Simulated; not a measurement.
Step 1 of the relaxation of Ga on the Ge site + Li interstitial in germanium, charge 0: positions (Å) and forces (eV/Å). Calculation: PBE, PAW (plane waves to 420 eV). 2×2×2 shifted k-points, no spin polarisation. The relaxation began from host sites, with small random moves. Other starts of this defect can end lower.

```
65
Lattice="11.5200 0.0000 0.0000 0.0000 11.5200 0.0000 0.0000 0.0000 11.5200" Properties=species:S:1:pos:R:3:forces:R:3 pbc="T T T"
Ga     0.0008    -0.0525    -0.0291    0.3227    0.9739    0.8904
Ge     0.0073     2.8852     2.8807    0.1440   -0.1002    0.0345
Ge     1.4138     1.3941     1.4685   -0.1043    0.1232   -0.5697
Ge     1.4472     4.3146     4.3203   -0.1314    0.0895    0.0311
Ge     2.8714    -0.0010     2.8825    0.1563    0.0785    0.0831
Ge     2.8745     2.8859     0.0040   -0.1132   -0.2612    0.3452
Ge     4.3173     1.4318     4.3226    0.0327    0.0292   -0.0343
Ge     4.3130     4.3240     1.4439    0.1298   -0.0597   -0.0715
Ge     0.0051     0.0062     5.7559    0.2277    0.0642   -0.0976
Ge     0.0067     2.8823     8.6344   -0.2889   -0.0932    0.1775
Ge     1.4353     1.4432     7.1930    0.1075   -0.0009    0.1228
Ge     1.4463     4.3191    10.0863   -0.0697    0.0279   -0.1029
Ge     2.8808    -0.0032     8.6484   -0.0941   -0.0483   -0.1313
Ge     2.8785     2.8879     5.7560    0.0842   -0.1051    0.0233
Ge     4.3157     1.4456    10.0744   -0.0452    0.0519    0.0770
Ge     4.3272     4.3250     7.1978   -0.0941   -0.0517   -0.0499
Ge    -0.0086     5.7603     0.0027    0.0535    0.1789   -0.1213
Ge    -0.0078     8.6429     2.8766   -0.1897    0.1669   -0.1247
Ge     1.4366     7.2082     1.4384    0.0089   -0.0836    0.0738
Ge     1.4480    10.0811     4.3241   -0.1187   -0.0541   -0.0979
Ge     2.8804     5.7528     2.8854   -0.0224    0.1281   -0.0494
Ge     2.8826     8.6317    -0.0024    0.0874   -0.0925    0.0185
Ge     4.3254     7.2072     4.3193   -0.1151   -0.1504    0.0684
Ge     4.3165    10.0738     1.4455   -0.0512    0.0346   -0.0516
Ge    -0.0021     5.7533     5.7544    0.0350    0.0894    0.0482
Ge    -0.0368     8.6195     8.6827    1.4398    0.0991   -0.9570
Ge     1.4404     7.2078     7.2045   -0.1890   -0.1436    0.0054
Ge     1.4618    10.0986    10.1327   -0.0446   -0.2306   -0.4217
Ge     2.8864     5.7548     8.6364   -0.0477    0.1069    0.0859
Ge     2.8734     8.6461     5.7605    0.0823    0.0299    0.0826
Ge     4.3243     7.2049    10.0738    0.0572   -0.0848    0.0825
Ge     4.3182    10.0816     7.2087    0.0383    0.0742   -0.1034
Ge     5.7516     0.0031    -0.0009    0.0054    0.1033    0.1091
Ge     5.7681     2.8778     2.8833   -0.1201    0.0076   -0.0247
Ge     7.2072     1.4410     1.4347   -0.0723   -0.0156    0.1078
Ge     7.1983     4.3271     4.3253   -0.0174   -0.1109   -0.0172
Ge     8.6461     0.0050     2.8843   -0.2957   -0.0397    0.0299
Ge     8.6371     2.8719     0.0027   -0.1399    0.2626    0.0572
Ge    10.0875     1.4350     4.3207   -0.0482    0.1330   -0.0265
Ge    10.0846     4.3209     1.4477   -0.1400   -0.0636   -0.0634
Ge     5.7622    -0.0012     5.7513   -0.0815    0.0029    0.1264
Ge     5.7531     2.8826     8.6349    0.1373   -0.0580    0.0279
Ge     7.2044     1.4322     7.1993   -0.3320    0.1801   -0.2697
Ge     7.1932     4.3210    10.0858    0.0881   -0.0567    0.0390
Ge     8.6121     0.0127     8.5884    0.3444    0.3889    0.0406
Ge     8.6359     2.8721     5.7615    0.0227    0.0196   -0.0241
Ge    10.0602     1.4527    10.1352    0.3288   -0.2681   -0.5651
Ge    10.0779     4.3152     7.1927    0.1550    0.0100    0.0423
Ge     5.7640     5.7522    -0.0021   -0.0815    0.1613    0.0825
Ge     5.7516     8.6406     2.8833    0.1507    0.0664   -0.0641
Ge     7.2060     7.2060     1.4429    0.0097   -0.0453   -0.2614
Ge     7.1914    10.0826     4.3192    0.1152    0.0385    0.0092
Ge     8.6348     5.7527     2.8807    0.1293    0.1509    0.0503
Ge     8.6946     8.6376    -0.0248   -1.3244   -0.3641    0.7582
Ge    10.0868     7.2059     4.3205   -0.0308   -0.0822    0.0012
Ge    10.0311    10.1112     1.4248    0.6557   -0.1565    0.2175
Ge     5.7639     5.7617     5.7680   -0.0472    0.0387   -0.1068
Ge     5.7630     8.6485     8.6401   -0.0073   -0.0652   -0.0246
Ge     7.1940     7.1935     7.2016    0.1102    0.0838    0.1077
Ge     7.1891    10.1308    10.0500   -0.0046   -0.4263    0.1518
Ge     8.6453     5.7535     8.6432   -0.1602    0.0169   -0.1319
Ge     8.6378     8.6420     5.7685   -0.0095   -0.0788   -0.1113
Ge    10.0789     7.2393    10.0347   -0.1395   -1.0519    0.4855
Ge    10.1296    10.0710     7.1674   -0.4578    0.0115    0.1636
Li    -1.4289    -1.4763    -1.3935   -0.0307    0.4203   -0.1830
```

The cell's energy here lies 0.50 eV above the relaxed end, reached after 4 steps.
